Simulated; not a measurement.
Consider ZnCu₂SnSe₄ (space group I-42m, No. 121; a = 5.690 Å, c = 11.416 Å).

Level of theory: r2SCAN (plane waves to 500 eV, PAW, without spin-orbit coupling), earlier PAW set.

Base values:

* **Lattice parameter a**: 5.690 Å

One thing is altered: cell and atoms relaxed at a pressure of 3 GPa.

**Question.** Predict the new valley order and lattice parameter a.

**Answer.** The valley order (the lowest conduction-band minima on the path, energy above the VBM, named in the base's zone) amounts to Γ 0.02 eV; X (0, 0, 1/2) 0.31 eV; M (1/2, 1/2, 1/2) 1.05 eV; the lattice parameter a drops by 0.0802 Å, from 5.690 Å to 5.609 Å.

Load acts through the strain it causes; cell and atoms are relaxed under it. No phonon test of stability was made. The final runs are not spin-polarised.

The program is a first-principles code.
